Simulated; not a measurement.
```yaml
crystal:
  lattice:
    - [0.00000, 2.87491, 2.87491]
    - [2.87491, 0.00000, 2.87491]
    - [2.87491, 2.87491, 0.00000]
  atoms:
    - { symbol: Si, position: [0.00000, 0.00000, 0.00000] }
    - { symbol: Mg, position: [0.25000, 0.25000, 0.25000] }
    - { symbol: Mg, position: [0.75000, 0.75000, 0.75000] }
```

A single point on Mg2Si with a change (pressure 30 GPa), its geometry relaxed with r2SCAN.

Method: HSE06, noncollinear with spin-orbit coupling. Settings: 6×6×6 k-points, 0.01 eV Fermi–Dirac smearing.

### Question
Predict the band gap.

### Answer
0.12 eV.

### Question
What is the computed valence-band top at Γ (three highest Kramers pairs, from the VBM)?

### Answer
0.00, 0.00, -0.04 eV.

Single points use the geometry relaxed with r2SCAN. HSE06 gaps are upper bounds (no full band path). Load acts through the strain it causes; cell and atoms are relaxed under it. No phonon test of stability was made. Competing high-pressure phases were not computed. The cell was made from Mg2Si (space group Fm-3m, No. 225) by this change: pressure 30 GPa.
